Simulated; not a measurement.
Substrate model: Si(100) 2x1 dimer surface, one row of 4 dimers, 5 layers, bottom layer H-capped and fixed, every top atom capped by H; cell 7.7 x 15.3 Å; two neighbouring H replaced by OH; about 5 Å thick over the host's atoms, 24 atoms held; the lower dihydride is canted and the layers over it are shifted sideways by a few tenths of an Å, alike in all states. All values below come from PBE-D3(BJ) (plane waves to 420 eV, PAW). k mesh 2 x 1 x 1. The slab states were run without spin polarisation. A thicker slab, a larger cell or a denser mesh can move such energies by a tenth of an eV or more. Energies are static: no zero-point or thermal part. Each state was relaxed from one prepared geometry.

End state of this step: H2O attacks the fragment of GeH4 (once exchanged) and H2 forms. Atoms near the product:

| atom | x (Å) | y (Å) | z (Å) |
|---|---|---|---|
| H(31) | 4.624 | 4.466 | 9.002 |
| O(62) | 4.683 | 8.287 | 9.131 |
| Ge(a0) | 5.722 | 9.405 | 10.048 |
| H(a2) | 4.475 | 6.432 | 11.034 |
| H(a3) | 4.874 | 10.081 | 11.132 |
| H(a4) | 6.565 | 10.299 | 9.129 |
| O(b0) | 6.932 | 8.292 | 10.810 |
| H(b1) | 4.697 | 6.100 | 11.673 |
| H(b2) | 6.498 | 7.472 | 11.102 |

**Question.** What energy does it take to move H2 into the gas, one a cell, with the surface relaxed behind it, and what are its closest contacts before it leaves?

**Answer.** 0.09 eV. Its closest contacts to the rest of the cell: H(a2)...H(b2) 2.28 Å, H(b1)...H(b2) 2.34 Å, H(a2)...O(62) 2.66 Å.
